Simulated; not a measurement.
# TiS2: Pb on a S site, symmetric start

Consider a 9-atom supercell of TiS₂ in the CdI2 type structure (space group P-3m1, No. 164; a = 3.3606 Å, c = 5.5224 Å; layered, stacked along the Cartesian z axis) at its relaxed geometry.

Now apply this change: one S atom is replaced by Pb, atoms relaxed at fixed cell.

Level of theory: PBE-D3(BJ) (PAW; 420 eV plane waves; without spin-orbit coupling). Settings: 8×8×8 k-points, 0.05 eV Fermi–Dirac smearing.

| quantity | base | changed | shift |
|---|---|---|---|
| pressure | 0.0 GPa | 1.5 GPa | +1.5 GPa |
| largest displacement of a host atom from its site in the perfect cell | – | 0.21 Å | – |
| shift of the substituted atom off its lattice site | – | 0.66 Å | – |

The cell is small, so the values are those of an ordered compound at a high defect concentration; dilute-limit values will differ. The defect started on the symmetric site and kept its symmetry, so it may sit on a saddle. The final runs are not spin-polarised. The defect cell is not spin-polarised.
